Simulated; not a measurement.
For TiSi₂ (model structure, started from the Al2Cu type, I4/mcm, No. 140, and relaxed to P4/mmm, No. 123, or very nearly so; 6 atoms in the cell), PBEsol (plane waves, PAW) gives:

- volume per atom: 16.75 Å³/atom
- enthalpy of formation: -0.224 eV/atom

Problem. What does PBE-D3(BJ) (PAW) give for the same quantities?

Solution. 
- equilibrium volume per atom: 16.53 Å³/atom (falls by 1.3 %)
- formation enthalpy: -0.176 eV/atom (moves by +0.048 eV/atom)

Changes are worked out from the printed values.

Unless a cell is named, each level is at its own relaxed cell (PBEsol 16.75, PBE-D3(BJ) 16.53 Å³/atom).

The program's density-functional and Hartree–Fock values are scalar-relativistic unless marked +SOC, with PAW data made under PBE.

A model structure was made by putting elements into a prototype or built by hand; it is no filed structure, need not be a known phase, and can be a saddle point held by its symmetry.
